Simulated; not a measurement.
## What uniaxial strain ε_zz = +2.50 % does to AgCl

The parent structure is AgCl in the rock salt structure (space group Fm-3m, No. 225; a = 5.447 Å). Axes: x, y, z lie along the cube axes.

The change: uniaxial strain ε_zz = +2.50 %, all other strain components held at zero, atoms relaxed at fixed cell.

Calculations: unnamed code, PBEsol, PAW, cutoff 420 eV, spin-orbit coupling left out. Settings: 10×10×10 k-points, 0.05 eV Fermi–Dirac smearing.

The volume per atom rises by 0.505 Å³ (20.21 Å³ → 20.71 Å³) and the space group goes from Fm-3m (No. 225) to I4/mmm (No. 139). The energy rises by 2.7 meV/atom and the pressure (mean of the normal stresses, compression positive) goes from zero to -1.25 GPa. The band gap decreases by 0.075 eV, from 0.72 eV to 0.65 eV and the gap character comes out as indirect, N → Γ. The smallest direct gap drops by 0.074 eV (3.03 eV → 2.95 eV) and the electron mass becomes 0.27 mₑ along z, 0.25 mₑ across (at Γ) (base: 0.25 mₑ (at Γ)). The valley order (the lowest conduction-band minima on the path, energy above the VBM, named in the base's zone) goes from Γ 0.72 eV; X along ⟨100⟩ 2.13 eV to Γ 0.65 eV; X along [100] 2.09 eV; X along [001] 2.12 eV and the stress (xx, yy, zz, yz, xz, xy; compression positive) is (-1.06, -1.06, -1.62, 0.00, 0.00, 0.00) GPa.

Final structure:

```yaml
crystal:
  lattice:
    - [0.00000, 2.72374, 2.79183]
    - [2.72374, 0.00000, 2.79183]
    - [2.72374, 2.72374, 0.00000]
  atoms:
    - { symbol: Ag, position: [0.00000, 0.00000, 0.00000] }
    - { symbol: Cl, position: [0.50000, 0.50000, 0.50000] }
```

Effective masses come from finite differences of ±0.01 Å⁻¹. No phonon test of stability was made. Labels are those of the standard path for the cell's own space group.
